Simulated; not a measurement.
The starting structures come from a database of crystals and need not be the phases stable at ambient conditions.

# Evanescent states of K$_{4}$BeAs$_{2}$ (R-3m, not sure to be the ambient phase, 7 atoms a cell, 34.4 Å³ an atom) along the normal of (101)

Computed with r2SCAN (plane waves, PAW).

The gap is the functional's own. No spin-orbit coupling. Mid-gap values are interpolated on the energy grid.

Energies count from the valence-band top; κ is the least over a 6×4 mesh across the current.

```json
[
 {"E (eV)": "0.04", "κ (1/Å)": "0.117", "where": "off Γ"},
 {"E (eV)": "0.12", "κ (1/Å)": "0.186", "where": "off Γ"},
 {"E (eV)": "0.20", "κ (1/Å)": "0.215", "where": "off Γ"},
 {"E (eV)": "0.28", "κ (1/Å)": "0.217", "where": "Γ"},
 {"E (eV)": "0.36", "κ (1/Å)": "___", "where": "Γ"},
 {"E (eV)": "0.44", "κ (1/Å)": "___", "where": "Γ"},
 {"E (eV)": "0.52", "κ (1/Å)": "___", "where": "Γ"},
 {"E (eV)": "0.60", "κ (1/Å)": "___", "where": "Γ"},
 {"E (eV)": "0.68", "κ (1/Å)": "___", "where": "Γ"},
 {"E (eV)": "0.76", "κ (1/Å)": "___", "where": "Γ"},
 {"E (eV)": "0.84", "κ (1/Å)": "___", "where": "Γ"},
 {"E (eV)": "0.92", "κ (1/Å)": "___", "where": "Γ"},
 {"E (eV)": "1.00", "κ (1/Å)": "0.143", "where": "Γ"},
 {"E (eV)": "1.08", "κ (1/Å)": "0.126", "where": "Γ"},
 {"E (eV)": "1.16", "κ (1/Å)": "0.104", "where": "Γ"},
 {"E (eV)": "1.24", "κ (1/Å)": "0.073", "where": "Γ"}
]
```

Problem. Some entries are withheld; supply them.

Solution. 
- 0.36, κ (1/Å): 0.213
- 0.44, κ (1/Å): 0.209
- 0.52, κ (1/Å): 0.203
- 0.60, κ (1/Å): 0.197
- 0.68, κ (1/Å): 0.189
- 0.76, κ (1/Å): 0.180
- 0.84, κ (1/Å): 0.170
- 0.92, κ (1/Å): 0.158
